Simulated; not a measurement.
A 73-atom cell of O vacancy + 2 H in alpha quartz, charge +1, off equilibrium (a step of a relaxation). These are PBE, PAW (plane waves to 420 eV) values and carry that method's errors. 2×2×2 Γ-centred k-points, spin-polarised from a moment of 1 μB. The relaxation began from the geometry relaxed at the charge before, with small random moves. Other starts of this defect can end lower.

```
73
Lattice="10.042 0.000 0.000 -5.021 8.697 0.000 0.000 0.000 11.019" Properties=species:S:1:pos:R:3 pbc="T T T"
Si    -1.257     1.848     1.564
Si     2.374     0.062     3.657
Si     1.383     2.350    -0.002
O      0.283     1.928     1.168
O      1.372     1.192     4.298
O      0.949     3.746     4.949
O      3.350     0.714     2.531
O      2.789     2.629     0.734
Si    -1.182     2.023     7.361
Si     2.398     0.008     9.222
Si     1.343     2.239     5.544
O     -1.093     3.175     8.502
O      0.269     1.777     6.657
O      1.469     1.112     9.975
O      0.879     3.683    10.247
O      3.380     0.713     8.137
O      2.823     2.396     6.178
Si    -3.677     6.419     1.860
Si     0.068     4.557     3.873
Si    -1.198     6.581    -0.010
O     -3.558     7.607     2.969
O     -2.258     6.108     1.137
O     -0.961     5.622     4.463
O     -1.727     8.128     4.849
O      0.875     5.054     2.583
O      0.255     6.832     0.678
Si    -3.744     6.480     7.372
Si    -0.140     4.323     9.142
Si    -1.210     6.792     5.601
O     -3.615     7.651     8.491
O     -2.294     6.249     6.668
O     -1.084     5.423     9.874
O     -1.688     7.967    10.330
O      0.731     4.985     7.938
O      0.219     7.064     6.314
Si     3.862     2.087     1.839
Si     7.367    -0.013     3.688
Si     6.234     2.158    -0.159
O      4.049     3.224     2.979
O      5.289     1.781     1.103
O      6.435     1.115     4.389
O      5.879     3.659     4.848
O      8.360     0.666     2.538
O      7.815     2.174     0.316
Si     3.870     2.060     7.377
Si     7.406    -0.061     9.184
Si     6.368     2.271     5.552
O      3.910     3.301     8.428
O      5.333     1.807     6.713
O      6.273     0.986     9.738
O      5.836     3.602    10.258
O      8.351     0.650     8.065
O      7.850     2.512     6.181
Si     1.332     6.435     1.811
Si     4.965     4.348     3.698
Si     3.844     6.645     0.022
O      1.407     7.612     2.932
O      2.773     6.141     1.147
O      3.996     5.466     4.359
O      3.316     7.988     4.780
O      5.941     5.028     2.590
O      5.274     6.894     0.748
Si     1.300     6.379     7.332
Si     4.892     4.373     9.160
Si     3.811     6.611     5.498
O      1.562     7.402     8.556
O      2.686     6.084     6.545
O      3.980     5.488     9.904
O      3.333     8.053    10.386
O      5.856     5.083     8.065
O      5.207     6.931     6.257
H     -0.978     3.499     3.259
H     -1.476     3.144     2.557
```

Task: Which atoms (counted from 1) feel the largest forces, and how much energy is released by the end of this relaxation?

Result: 
| atom | Fx | Fy | Fz | size (eV/Å) |
|---|---|---|---|---|
| Si1 | -0.63 | 0.06 | -0.76 | 0.99 |
| H73 | -0.37 | -0.35 | -0.63 | 0.81 |
| O44 | 0.23 | 0.37 | 0.66 | 0.79 |
| Si19 | 0.36 | 0.10 | 0.53 | 0.64 |
| Si11 | 0.35 | 0.43 | -0.12 | 0.56 |
| H72 | 0.28 | 0.14 | 0.45 | 0.55 |
Relaxation lowers the energy by 0.19 eV.
